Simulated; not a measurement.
Start from SnO in the litharge type structure (space group P4/nmm, No. 129; a = 3.770 Å, c = 4.560 Å; layered, stacked along the Cartesian z axis). Axes: x, y, z lie along a, b, c of the conventional cell.

All numbers come from DFT with PBEsol-D3(BJ), PAW potentials and a 420 eV plane-wave cutoff, no spin-orbit coupling.

Base values:

```
Quantity                        Result
-----------------------------  -------
Pressure                       0.0 GPa
Shortest interatomic distance  2.211 Å
```

Now apply this change: biaxial strain −1.52 %, plane normal [001], relaxed out of plane (Cartesian); in-plane vectors clamped, the third vector and the atoms free.

Question: Estimate the effect on the pressure.

Answer: The pressure (mean of the normal stresses, compression positive) goes from zero to 1.9 GPa.

Question: Estimate the effect on the shortest interatomic distance.

Answer: The shortest interatomic distance shrinks by 0.013 Å (2.211 Å → 2.198 Å).

Whether these cells are dynamically stable was not tested. All final runs are without spin polarisation.
